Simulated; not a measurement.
## Ca2ZnN2 (I4/mmm, No. 139)

All values below come from r²SCAN+rVV10 (plane waves, PAW).

Numerical settings: plane-wave cutoff 500 eV, 16×16×16 k mesh, Fermi–Dirac smearing 0.05 eV, scalar-relativistic PAW data made under PBE.

Cell (relaxed at this level):

```cif
data_Ca2N2Zn
_chemical_formula_sum 'Zn1 Ca2 N2'
_space_group_name_H-M_alt 'P 1'
_space_group_IT_number 1
_cell_length_a 6.72652
_cell_length_b 6.72652
_cell_length_c 6.72652
_cell_angle_alpha 149.343
_cell_angle_beta 149.343
_cell_angle_gamma 43.907
loop_
_space_group_symop_operation_xyz
  'x, y, z'
loop_
_atom_site_label
_atom_site_type_symbol
_atom_site_fract_x
_atom_site_fract_y
_atom_site_fract_z
_atom_site_occupancy
Zn1 Zn 0.00000 0.00000 0.00000 1
Ca1 Ca 0.33710 0.33710 0.00000 1
Ca2 Ca 0.66290 0.66290 0.00000 1
N1 N 0.14568 0.14568 0.00000 1
N2 N 0.85432 0.85432 0.00000 1
```

```
Item                            Value
--------  ---------------------------
band gap  0.95 eV (on the SCF k mesh)
```

Measured, for comparison: band gap 1.6 eV (temperature not stated, not corrected to a static lattice; as tabulated in Kumar and Gautam (2023), arXiv:2209.12458). Computed (rounded) less measured: band gap -0.65 eV.

Computing time: roughly 10 core-minutes.
